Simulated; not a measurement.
Starting geometry of a relaxation of a model of amorphous titania (Ti$_{48}$O$_{96}$), as a machine-learned potential (CHGNet) left it. It is a model cell: composition and starting density were chosen by hand, and all elements were melted together.

```xyz
144
Lattice="12.3106 0.0000 0.0000 0.0000 12.3106 0.0000 0.0000 0.0000 12.3106" Properties=species:S:1:pos:R:3 pbc="T T T"
Ti     0.4507     5.2218     9.7412
Ti     0.4794     1.2274     9.3398
Ti     8.5722     7.5884     9.8822
Ti    11.1283     0.3420     4.2860
Ti     5.7167     6.6256     9.3836
Ti     8.9862     4.0892     3.1532
Ti     8.1831     5.5031    11.9343
Ti     3.7413     1.9213     9.5509
Ti     2.6898     1.7208     5.2482
Ti     2.6278     5.3105     2.9979
Ti     0.5320     1.1048     0.6472
Ti    10.0715     5.0112     5.9350
Ti    11.6886     9.4540     4.0269
Ti    10.2044     9.9903    11.1291
Ti     9.2314     7.5480     3.9404
Ti    10.0931     3.5324     9.8247
Ti     8.6487    10.8293     8.5291
Ti     7.2469     2.4054     9.9685
Ti     2.7353     8.4437     8.1972
Ti     9.3327     0.9479    12.2842
Ti     4.6413     6.2205     6.4744
Ti     5.3636    11.8458    10.0675
Ti     6.2944    11.3199     1.0523
Ti     3.3562    10.8420     5.6725
Ti     2.0852     3.5744     0.1675
Ti     5.7122     1.5418     6.7117
Ti     6.8083     3.3845     1.4360
Ti    11.4506     4.3919     0.4552
Ti     3.4933     8.6556     3.7305
Ti     8.7553     1.4426     6.6837
Ti     6.2333     7.9401     1.3991
Ti     4.1398     1.6726     1.9901
Ti    12.0599     3.4232     3.3293
Ti     5.6116     3.6504     4.3280
Ti    11.5008     7.8920     1.2426
Ti     1.4043     4.6659     6.5757
Ti    12.0744     7.5481     6.4982
Ti     6.2859     7.1979     4.3362
Ti     1.6171     9.9817     1.1248
Ti     4.2889     9.2083    11.1318
Ti     7.4956     4.2285     7.4186
Ti     4.9796     4.0471    11.3157
Ti    12.1041    10.2916     8.6765
Ti     8.2153     0.7251     2.7636
Ti     1.3264     8.5823    10.8030
Ti     8.6710     7.9138     7.0001
Ti     5.6812     9.4590     8.1603
Ti     6.1651    11.2385     5.0826
O      4.3975    10.3629     9.4175
O     10.3613    10.7434     9.2540
O      4.9706     3.2171     0.7982
O      5.3799     3.0785     9.7948
O      3.0381     1.5684     3.4664
O     11.3516     2.3240     9.1605
O      7.3589     6.1007    10.0687
O      4.7578     5.7104    10.6811
O      5.5565    10.8553    11.6816
O      4.6761     7.7173     5.3072
O      0.9407     8.3020     0.3245
O      2.0856     1.8829     8.7833
O      0.2654    12.0298     8.3743
O      5.8647     5.3201     7.7900
O      1.4852     2.9742     5.9273
O      2.6435     4.9722     1.1499
O      8.9204     9.7594     7.1207
O      4.8211     0.0792     1.5724
O     11.9596     5.4685     6.4394
O      2.6192     7.0519     3.4024
O     10.0221     4.1983    11.5866
O     12.0000     9.5724    10.5619
O     11.7679     9.2064     7.2491
O      8.3620     4.6565     1.3377
O      7.9379    12.0805     0.9232
O      9.9867    11.6375    11.7291
O     10.2049     0.8745     5.7392
O      6.9617     6.6184     0.3405
O      7.2264     0.6052     5.9330
O     11.0619     4.9884     9.2183
O     12.0025    11.1275     4.6559
O     10.9280     1.4361     0.6616
O      3.0804     5.3909     6.1855
O      5.7258     2.2406     2.9967
O      8.9224     0.2662     8.0524
O     10.6349     4.0102     2.1542
O      8.5726     9.4218    10.3398
O      5.7301     8.3749    10.0541
O      0.6082     4.1700    11.3259
O      3.0834     8.0276    10.1217
O      6.9934    11.8508     3.4400
O      6.7717     9.6673     1.5344
O      0.9242    11.7536     1.2169
O      6.7588    10.8597     8.9335
O      7.6454     7.4130     2.9138
O      8.4656     5.6882     6.9518
O     10.5729     7.2422     2.7216
O      9.8369    12.2909     3.0126
O      1.1019     4.6117     3.7431
O      0.1887     8.0033     4.8637
O      5.8826     5.5640     5.0970
O      5.1456     7.7273     2.8870
O      6.9145     4.3240     3.1130
O      6.9555     3.8238    11.6431
O      9.8800     9.2911     4.1180
O      8.6235     2.3614     3.6889
O      3.8790     0.5584    10.6601
O      0.0326     9.3512     2.3161
O     11.7924     6.0891     0.6497
O      9.2401     3.3577     6.7122
O      8.0272     2.0483     1.2239
O      0.7042     6.9377    10.1456
O     12.2918     1.6358     3.6527
O      2.2867     0.0593     5.8325
O      2.5614     9.9544    11.7595
O      7.1618     7.9689     8.1780
O      4.0304     4.3699     3.6377
O      6.7123     0.7987    10.5505
O      0.6719     0.9678    11.1686
O     10.1741     7.1615     5.8515
O      2.5025     1.8686     0.8467
O     10.3552     8.9079     0.3403
O      2.9655     9.6158     2.2109
O      4.8541     0.9531     8.3085
O      4.7172    10.3210     4.3242
O      4.3349     2.4995     5.7569
O      9.0231     1.9427    10.7426
O      1.5113     4.6139     8.3709
O      3.6677     9.7834     7.1573
O      3.2191     3.3513    10.9698
O      1.5618     9.6227     9.0211
O      6.6355     3.2467     5.9294
O      6.2919    10.0744     6.5175
O      0.4632     3.1548     1.3070
O      9.7514     7.5106     8.5509
O      7.6678     7.8920     5.3512
O     10.8022     3.8477     4.6092
O      9.0291     5.5064     4.3594
O      7.1411     2.2058     8.0387
O      9.3747     6.7707    11.3400
O      4.5087     7.4813     7.9586
O      1.5452     7.4125     7.3119
O      4.7870     8.2806     0.2654
O      8.4007     3.9105     9.1715
O      2.3317     9.6051     4.8149
O      4.8611     0.0020     5.7768
```

Computed with PBE, scalar-relativistic without spin-orbit coupling (plane waves to 420 eV, PAW). Sampling: the zone centre alone; Fermi-Dirac width 0.02 eV; no spin polarisation. The cell may change its shape at fixed volume.

Bonds are counted up to Ti-Ti 3.12 Å, Ti-O 2.54 Å, O-O 1.58 Å. Two cations that share two anions don't count as bonded, nor two that share one unless they lie closer than Ti-Ti 3.04 Å.

Problem. What does the relaxation do?

Solution. The energy falls by 27 meV/atom in 60 steps, and the largest force component goes from 0.47 to 0.025 eV/Å. The run converged. Stress components of up to 2.1 GPa stay. Mean coordination at one set of cut-offs (metal atoms count anions alone where O, N, F or Cl are present): Ti 5.19 to 5.15, O 2.59 to 2.57.

Problem. Which 12 atoms move most, and how (Å, apart from the cell's own change and a common shift)?

Solution. 
| atom | dx | dy | dz |
|---|---|---|---|
| O122 | -0.67 | 1.47 | -0.64 |
| Ti47 | 1.13 | -0.21 | -1.14 |
| O131 | 0.66 | 0.09 | -1.12 |
| O116 | 0.39 | -0.90 | -0.70 |
| O58 | 0.70 | 0.39 | 0.83 |
| O105 | 0.30 | -0.26 | -1.06 |
| Ti12 | 0.35 | -0.15 | 0.96 |
| O67 | 0.73 | 0.15 | 0.68 |
| O77 | 0.51 | 0.03 | -0.81 |
| O135 | 0.42 | 0.25 | 0.82 |
| Ti18 | 0.16 | -0.75 | -0.57 |
| O118 | 0.34 | -0.41 | 0.74 |
